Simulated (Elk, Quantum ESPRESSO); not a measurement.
# Equation of state of rock-salt TiC (space group 225): energy against volume (Elk, LDA)

```xyz
2
Lattice="0.0000 2.0808 2.0808 2.0808 0.0000 2.0808 2.0808 2.0808 0.0000" Properties=species:S:1:pos:R:3 pbc="T T T"
Ti     0.0000     0.0000     0.0000
C      2.0808     2.0808     2.0808
```

Level of theory: Elk with LDA (PW92), all-electron FP-LAPW, Elk's shipped species files, APW+lo basis with extra local orbitals. Settings: xctype = 3; rgkmax = 9.12; stype = 3; swidth = 0.00183747 Ha; ngridk = 24 24 24; tforce = true; gmaxvr = 18 1/bohr; lmaxapw = 10; lmaxo = 8; nxlo = 2; lorbcnd = true; lradstp = 2; nrmtscf = 2; rmtscf = 0.87; lmaxi = 4; sphere radii = {Ti: 2.088, C: 1.566} bohr. The cell above is the first row's. The rows scale it uniformly. In all rows fractional positions and the k mesh are held. E is the free energy at the stated smearing, counted from the lowest row.

| V (Å^3/atom) | E (meV/atom) |
|---|---|
| 9.009 | 46.17 |
| 9.205 | 22.13 |
| 9.401 | 7.18 |
| 9.597 | 0.00 |
| 9.793 | 0.33 |
| 9.989 | 7.24 |
| 10.184 | ? |

### Question
Fit E against V with the third-order Birch-Murnaghan form, a cubic in V^(-2/3), and predict the withheld value at V = 10.184.

### Answer
With u = V^(-2/3) - 0.223, the rows have u = 0.007966, 0.004676, 0.001500, -0.001567, -0.004531, -0.007398. Least squares gives E = 2.722 + 2322.58·u + 394740·u² - 231300·u³. Residuals (row less fit): 0.014, -0.060, 0.087, -0.053, 0.006, 0.003; standard error 0.084 (degrees of freedom: 2). Its minimum lies at u = -0.002934, so V0 = (0.220066)^(-3/2) = 9.687. There d²E/du² = 793600 and d³E/du³ = -1388000, so B0 = (4/9) × 9.687^(-7/3) × 793600 × 0.160218 = 283 GPa (the last factor turns the table's units into GPa), and B0' = 4 + (2/3) × 0.220066 × (-1388000)/793600 = 3.7. At the withheld row, u = -0.010159, so E = 2.722 + 2322.58 × (-0.010159) + 394740 × (-0.010159)² - 231300 × (-0.010159)³ = 20.109 meV/atom. The calculation gives 19.96 meV/atom, 0.149 meV/atom below the prediction (0.3 % of the range of E in the table). The row lies outside the fitted rows, so this is an extrapolation. From the scatter of the fitted rows alone, a prediction at this place has a standard error of 0.284 meV/atom, so the miss is 0.5 times that.

Carrying the step between the two nearest rows on in a straight line would have given 14.11, off by 5.85; series whose last step already gives the withheld value aren't shown. The scan was laid around a cell of about the measured size, scaled by a guess for this functional. The runs keep the symmetry of the cell, so they don't test it for distortions. A plane-wave scan with another parametrisation of LDA, PZ (Quantum ESPRESSO, GBRV), gives V0 = 9.68 Å^3/atom and B0 = 281 GPa; a Birch-Murnaghan fit to all rows here lies 0.0 % from it in V0 and 0 % in B0; the two differ in basis, in the treatment of the cores and in the parametrisation of LDA. Spin polarisation is off. Values depend on the basis (sphere radii, cutoffs, local orbitals), which need not be converged. Sphere radii are the same in all rows. 2 of the planned runs didn't end soundly and are left out. Cutoffs and mesh are single choices, not tested for convergence of this quantity. Series with a scatter that would blur these digits, or in which a gap closes, are not shown. Nor are scans whose minimum lies at an end fitted in this form.
